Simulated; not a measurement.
Faces of hcp Mg in 1x1 cells, as slabs relaxed from ideal cuts; for each face the lowest of the symmetric, stoichiometric cuts and spin starts that were computed. The slabs keep the symmetry of their cuts; real faces may buckle, or reconstruct in larger cells. No spin-orbit coupling, no Hubbard U.

Computed with PBE (plane waves to 420 eV, PAW).

```tsv
face	cell area (Å²)	outermost plane spacing of the ideal cut (Å)	γ unrelaxed (J/m²)	γ relaxed (J/m²)	work function, top face (eV)
(0001)	8.86	2.59	0.53	0.53	3.71
(10-10)	16.57	0.92	0.64	0.63	3.55
(10-11)	18.79	0.41	0.66	0.66	3.72
(10-12)	24.26	1.26	0.72	0.72	3.65
(11-20)	28.70	1.60	0.74	0.73	3.42
(11-21)	30.03	0.76	0.77	0.75	3.51
(11-22)	33.73	1.36	0.74	0.72	3.55
(20-21)	34.30	0.22	0.65	0.64	3.63
(21-30)	43.83	0.35	0.71	0.70	3.47
(21-31)	44.72	0.17	0.74	0.73	3.53
(21-32)	47.28	0.65	0.75	0.73	3.61
```
